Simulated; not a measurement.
End structure of H2O on the 1x1 (111) surface of fcc Pt, one in a 2x2 cell, started at the site 'bridge Pt-Pt (span 2.8 Å)':

```xyz
19
Lattice="5.6144 0.0000 0.0000 -2.8072 4.8622 0.0000 0.0000 0.0000 26.0000" Properties=species:S:1:pos:R:3 pbc="T T T"
Pt     0.0000     1.6207     9.5649
Pt    -1.4036     4.0519     9.5649
Pt     2.8072     1.6207     9.5649
Pt     1.4036     4.0519     9.5649
Pt     1.4036     0.8104    11.8668
Pt     0.0000     3.2415    11.8668
Pt     4.2108     0.8104    11.8668
Pt     2.8072     3.2415    11.8668
Pt    -0.0120     0.0088    14.0915
Pt    -1.4075     2.4329    14.0928
Pt     2.7929     0.0080    14.0952
Pt     1.3891     2.4364    14.0917
Pt    -0.0538     1.6515    16.3815
Pt    -1.4372     4.0715    16.3593
Pt     2.7726     1.6392    16.3589
Pt     1.3686     4.0712    16.3601
O      0.2516     1.4718    18.8449
H      1.1573     1.8350    18.7702
H      0.3898     0.5056    18.7667
```

Slab: 19 atoms, 6.9 Å thick at the start under the adsorbate (thin: gaps and levels are the slab's own); k 6x6x1, smearing 0.1 eV, dipole-corrected; 8 atoms held, the rest relaxed; no symmetry held; no spin, no spin-orbit, no U. At the end it is bonded to Pt. In D3-corrected PBE it is, or lies within 0.03 eV of, the lowest of the starts that converged.

A negative adsorption energy means that the adsorbate is more stable on the surface than in its reference.

Question: What is the computed work function of the top face (PBE with D3(BJ) dispersion run with an electronic-structure code)?

Answer: 4.89 eV

Question: What change of the work function does PBE with D3(BJ) dispersion give?

Answer: -0.76 eV

Question: Predict the adsorption energy against H2O(g) from PBE with D3(BJ) dispersion.

Answer: -0.43 eV
